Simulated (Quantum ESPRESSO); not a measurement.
# Worked example: self-consistent single point of MgCu2O4 (Pbcm, 28 atoms in the cell) in Quantum ESPRESSO

Level of theory: LDA (PZ), GBRV 1.5 ultrasoft (LDA) pseudopotentials (plane waves; Quantum ESPRESSO).

Input:

```fortran
&CONTROL
 calculation = 'scf'
 prefix = 'mg(cuo2)2'
 outdir = './tmp'
 pseudo_dir = './'
 tprnfor = .true.
 tstress = .true.
/
&SYSTEM
 ibrav = 0
 nat = 28
 ntyp = 3
 ecutwfc = 50
 ecutrho = 400
 occupations = 'smearing'
 smearing = 'gaussian'
 degauss = 0.0073499
/
&ELECTRONS
 conv_thr = 1.0e-11
/
ATOMIC_SPECIES
Mg    24.3050  mg_lda_v1.4.uspp.F.UPF
Cu    63.5460  cu_lda_v1.2.uspp.F.UPF
O     15.9990  o_lda_v1.2.uspp.F.UPF
CELL_PARAMETERS {angstrom}
   3.0432000000     0.0000000000     0.0000000000
   0.0000000000     9.8366600000     0.0000000000
   0.0000000000     0.0000000000     9.0674400000
ATOMIC_POSITIONS {bohr}
Mg    5.0370234414    2.8022304522    4.2837445629
Mg    0.7137911010   15.7863629289   12.8512336886
Mg    5.0370234414    6.4920662383   12.8512336886
Mg    0.7137911010   12.0965271427    4.2837445629
Cu    1.9950725811    7.1547495924    1.1963641815
Cu    3.7557419614   11.4338437887   15.9386140700
Cu    3.7557419614   11.4338437887    9.7638533073
Cu    1.9950725811    7.1547495924    7.3711249442
Cu    1.9950725811    2.1395470982   15.9386140700
Cu    3.7557419614   16.4490462829    1.1963641815
Cu    3.7557419614   16.4490462829    7.3711249442
Cu    1.9950725811    2.1395470982    9.7638533073
O     3.6509046123   10.1127524571    6.5650955673
O     2.0999099302    8.4758409240   10.5698826842
O     2.0999099302    8.4758409240   15.1325846930
O     3.6509046123   10.1127524571    2.0023935585
O     3.6509046123   17.7701376145   10.5698826842
O     2.0999099302    0.8184557666    6.5650955673
O     2.0999099302    0.8184557666    2.0023935585
O     3.6509046123   17.7701376145   15.1325846930
O     5.7082585148    4.6471483453    8.5674891257
O     0.0425560276   13.9414450358    8.5674891257
O     0.0425560276   13.9414450358    0.0000000000
O     5.7082585148    4.6471483453    0.0000000000
O     2.1340697686    3.7426273913   12.8512336886
O     3.6167447739   14.8459659897    4.2837445629
O     2.1340697686    5.5516692992    4.2837445629
O     3.6167447739   13.0369240819   12.8512336886
K_POINTS {automatic}
5 2 2  1 1 1
```

The program printed (abridged):

```
     Message from routine setup:
     using ibrav=0 with symmetry is DISCOURAGED, use correct ibrav instead
     G-vector sticks info
     --------------------
     sticks:   dense  smooth     PW     G-vecs:    dense   smooth      PW
     Sum        3403    1691    485               247651    87403   13677

     bravais-lattice index     =            0
     lattice parameter (alat)  =       5.7508  a.u.
     unit-cell volume          =    1831.7215 (a.u.)^3
     number of atoms/cell      =           28
     number of atomic types    =            3
     number of electrons       =       288.00
     number of Kohn-Sham states=          173
     kinetic-energy cutoff     =      50.0000  Ry
     charge density cutoff     =     400.0000  Ry
     scf convergence threshold =      1.0E-11
     mixing beta               =       0.7000
     number of iterations used =            8  plain     mixing
     Exchange-correlation= SLA  PZ   NOGX NOGC
                           (   1   1   0   0   0   0   0)

     crystal axes: (cart. coord. in units of alat)
               a(1) = (   1.000000   0.000000   0.000000 )
               a(2) = (   0.000000   3.232341   0.000000 )
               a(3) = (   0.000000   0.000000   2.979574 )

     reciprocal axes: (cart. coord. in units 2 pi/alat)
               b(1) = (  1.000000  0.000000  0.000000 )
               b(2) = (  0.000000  0.309373  0.000000 )
               b(3) = (  0.000000  0.000000  0.335618 )

     ./mg_lda_v1.4.uspp.F.UPF
     Pseudo is Ultrasoft, Zval = 10.0
     Using radial grid of  821 points,  7 beta functions with:
     Q(r) pseudized with  8 coefficients,  rinner =    1.200   1.200   1.200
                                                       1.200   1.200

     ./cu_lda_v1.2.uspp.F.UPF
     Pseudo is Ultrasoft + core correction, Zval = 19.0
     Using radial grid of  867 points,  6 beta functions with:
     Q(r) pseudized with  8 coefficients,  rinner =    1.150   1.150   1.150
                                                       1.150   1.150

     ./o_lda_v1.2.uspp.F.UPF
     Pseudo is Ultrasoft + core correction, Zval =  6.0
     Using radial grid of  737 points,  5 beta functions with:
     Q(r) pseudized with  8 coefficients,  rinner =    0.900   0.900   0.900
                                                       0.900   0.900

     atomic species   valence    mass     pseudopotential
     Mg               10.00    24.30500     Mg( 1.00)
     Cu               19.00    63.54600     Cu( 1.00)
     O                 6.00    15.99900     O ( 1.00)

      8 Sym. Ops., with inversion, found ( 6 have fractional translation)

   Cartesian axes

     site n.     atom                  positions (alat units)
         1        Mg     tau(   1) = (   0.8758800   0.4872754   0.7448935  )
         2        Mg     tau(   2) = (   0.1241200   2.7450656   2.2346806  )
         3        Mg     tau(   3) = (   0.8758800   1.1288951   2.2346806  )
         4        Mg     tau(   4) = (   0.1241200   2.1034459   0.7448935  )
         5        Cu     tau(   5) = (   0.3469200   1.2441280   0.2080339  )
         6        Cu     tau(   6) = (   0.6530800   1.9882129   2.7715403  )
   [... 17 lines left out ...]
        24        O      tau(  24) = (   0.9926000   0.8080852   0.0000000  )
        25        O      tau(  25) = (   0.3710900   0.6507995   2.2346806  )
        26        O      tau(  26) = (   0.6289100   2.5815414   0.7448935  )
        27        O      tau(  27) = (   0.3710900   0.9653710   0.7448935  )
        28        O      tau(  28) = (   0.6289100   2.2669700   2.2346806  )

     number of k points=     3  Gaussian smearing, width (Ry)=  0.0073
                       cart. coord. in units 2pi/alat
        k(    1) = (   0.1000000   0.0773433   0.0839046), wk =   0.8000000
        k(    2) = (   0.3000000   0.0773433   0.0839046), wk =   0.8000000
        k(    3) = (  -0.5000000   0.0773433   0.0839046), wk =   0.4000000

     Dense  grid:   247651 G-vectors     FFT dimensions: (  40, 120, 120)

     Smooth grid:    87403 G-vectors     FFT dimensions: (  25,  90,  80)

     Initial potential from superposition of free atoms

     starting charge     278.7992, renormalised to     288.0000

     Self-consistent Calculation

     iteration #  1     ecut=    50.00 Ry     beta= 0.70
     Davidson diagonalization with overlap
     ethr =  1.00E-02,  avg # of iterations =  3.0

     total energy              =   -4235.99253301 Ry
     estimated scf accuracy    <      14.77325338 Ry

     iteration #  2     ecut=    50.00 Ry     beta= 0.70
     Davidson diagonalization with overlap
     ethr =  5.13E-03,  avg # of iterations =  3.0

     total energy              =   -4238.21283012 Ry
     estimated scf accuracy    <      65.00827604 Ry

     iteration #  3     ecut=    50.00 Ry     beta= 0.70
     Davidson diagonalization with overlap
     ethr =  5.13E-03,  avg # of iterations =  2.0

     total energy              =   -4244.93339238 Ry
     estimated scf accuracy    <       1.72937022 Ry

   [... 12 blocks of this kind left out ...]

     iteration # 16     ecut=    50.00 Ry     beta= 0.70
     Davidson diagonalization with overlap
     ethr =  1.00E-13,  avg # of iterations =  3.7

     total energy              =   -4245.31736941 Ry
     estimated scf accuracy    <          1.2E-10 Ry

     iteration # 17     ecut=    50.00 Ry     beta= 0.70
     Davidson diagonalization with overlap
     ethr =  1.00E-13,  avg # of iterations =  1.0

     End of self-consistent calculation

          k = 0.1000 0.0773 0.0839 ( 10962 PWs)   bands (ev):

  -103.1879-103.1878-103.1877-103.1876-103.1869-103.1869-103.1867-103.1867
   -63.5325 -63.5325 -63.5325 -63.5325 -61.3200 -61.3199 -61.3178 -61.3176
   -61.3079 -61.3078 -61.3052 -61.3051 -61.2771 -61.2767 -61.2764 -61.2761
   [... 19 lines left out ...]

          k = 0.3000 0.0773 0.0839 ( 10938 PWs)   bands (ev):

  -103.1877-103.1877-103.1875-103.1875-103.1868-103.1867-103.1865-103.1865
   -63.5312 -63.5312 -63.5312 -63.5312 -61.3204 -61.3203 -61.3182 -61.3180
   -61.3085 -61.3084 -61.3058 -61.3057 -61.2770 -61.2767 -61.2763 -61.2761
   [... 19 lines left out ...]

          k =-0.5000 0.0773 0.0839 ( 10864 PWs)   bands (ev):

  -103.1876-103.1876-103.1874-103.1873-103.1867-103.1866-103.1865-103.1864
   -63.5304 -63.5304 -63.5304 -63.5304 -61.3207 -61.3206 -61.3184 -61.3183
   -61.3089 -61.3088 -61.3061 -61.3060 -61.2769 -61.2766 -61.2763 -61.2761
   [... 19 lines left out ...]

     the Fermi energy is     9.0976 ev

!    total energy              =   -4245.31736941 Ry
     estimated scf accuracy    <          3.2E-12 Ry
     smearing contrib. (-TS)   =      -0.00000000 Ry
     internal energy E=F+TS    =   -4245.31736941 Ry

     The total energy is F=E-TS. E is the sum of the following terms:
     one-electron contribution =   -3107.01783261 Ry
     hartree contribution      =    1679.47848957 Ry
     xc contribution           =    -485.74993029 Ry
     ewald contribution        =   -2332.02809608 Ry

     convergence has been achieved in  17 iterations

     Forces acting on atoms (cartesian axes, Ry/au):

     atom    1 type  1   force =    -0.00090937    0.00094810    0.00000000
     atom    2 type  1   force =     0.00090937   -0.00094810    0.00000000
     atom    3 type  1   force =    -0.00090937   -0.00094810    0.00000000
     atom    4 type  1   force =     0.00090937    0.00094810    0.00000000
     atom    5 type  2   force =    -0.00024398    0.00022812    0.00031813
     atom    6 type  2   force =     0.00024398   -0.00022812   -0.00031813
   [... 17 lines left out ...]
     atom   24 type  3   force =     0.01121569    0.00000000    0.00000000
     atom   25 type  3   force =    -0.00118601   -0.00090494    0.00000000
     atom   26 type  3   force =     0.00118601    0.00090494    0.00000000
     atom   27 type  3   force =    -0.00118601    0.00090494   -0.00000000
     atom   28 type  3   force =     0.00118601   -0.00090494   -0.00000000

     Total force =     0.027892     Total SCF correction =     0.000004

          total   stress  (Ry/bohr**3)                   (kbar)     P=      -65.54
  -0.00034703   0.00000000   0.00000000          -51.05        0.00        0.00
   0.00000000  -0.00047532   0.00000000            0.00      -69.92        0.00
   0.00000000   0.00000000  -0.00051427            0.00        0.00      -75.65

   JOB DONE.
```

The run converged in 17 iterations.

The starting cell comes from a database of computed structures (which also holds hypothetical and non-ambient phases and stackings), without a prior relaxation at this level. With a pressure of about -7 GPa the cell is away from its equilibrium volume at this level.

Cost on one core of a shared machine: roughly 7 min.
